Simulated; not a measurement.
System: Be vacancy in BeTe (F-43m) (charge state -2). These are PBE, PAW (plane waves to 420 eV) values and carry that method's errors.

Cell of 64 host sites held at the relaxed PBE lattice; the Γ point alone; Fermi-Dirac width 0.01 eV, spin-restricted; finite-size errors left in. Static, classical nuclei. Spin-orbit coupling is left out. The charge state is imposed; whether it is stable for some Fermi level was not computed. Forms of the defect that were not tried may lie lower.

Barriers: single points on a 2×2×2 k-point mesh shifted by half a step at the bands' geometries.

The only route run: a nearby Be atom hops onto the vacant site; the atom moves 3.93 Å along (0.00, 0.49, -0.49) of the unit cell; the moving atom starts with neighbours Te at 2.40, Te at 2.46, 2 Te at 2.48 Å and ends with Te at 2.39, Te at 2.46, 2 Te at 2.48 Å. Its barrier is 1.57 eV. The saddle point's order was not checked, and it lies on a symmetry element of the cell, where a band can be held. The defect has 12 equivalent sites to jump to, 4.00 Å away. Attempt frequency: take 10 THz as a typical guess.

Question: Estimate the defect's diffusion coefficient at 600 K, how far it wanders in 10 years, and how much an error of 0.1 eV in the barrier would matter.

Answer: kT = 0.0517 eV, so each jump happens at Γ = ν exp(−E/kT) = 1.0e13 × exp(−30.37) ≈ 6.5e-01 s⁻¹. For uncorrelated jumps in a cubic host D = z λ² Γ / 6 = 12 × (4.00e-8 cm)² × 6.5e-01 / 6 ≈ 2.1e-15 cm²/s. The root-mean-square distance is √(6Dt) ≈ 20 µm. An error of 0.1 eV changes D by a factor exp(0.1/kT) ≈ 6.9, and the distance by its square root. This is the isolated defect's own diffusivity; trapping, its concentration and zero-point motion are left out.
